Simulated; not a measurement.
Start from BeS in the rock salt structure (space group Fm-3m, No. 225; a = 4.590 Å; a hypothetical phase, not in the database extracts checked). Axes: x, y, z lie along the cube axes.

All numbers come from plane-wave PAW DFT at the PBEsol level (unnamed code 420 eV), scalar-relativistic without spin-orbit coupling.

Strains are applied to the cell and any free atomic positions relax; under biaxial strain the out-of-plane vector relaxes too.

One change was made to it. Results:

```csv
quantity,base,after
shortest interatomic distance,229.5 pm,218.8 pm
band gap,0.95 eV,0.59 eV
smallest direct gap,4.27 eV,3.97 eV
"pressure (mean of the normal stresses, compression positive)",-0.01 GPa,6.48 GPa
```

Problem. Name the change that was made.
A. isotropic strain +1.45 %
B. tensor shear ε_xy = −0.97 %
C. uniaxial strain ε_xx = −4.65 %
D. biaxial strain −3.51 %, plane normal [001], relaxed out of plane
E. tensor shear ε_xz = +0.21 %

Solution. C, uniaxial strain ε_xx = −4.65 %. For comparison, the smallest direct gap in the other runs: tensor shear ε_xz = +0.21 % gives 4.23 eV; biaxial strain −3.51 %, plane normal [001], relaxed out of plane gives 3.57 eV; tensor shear ε_xy = −0.97 % gives 4.08 eV; isotropic strain +1.45 % gives 4.07 eV.

No phonon test of stability was made.
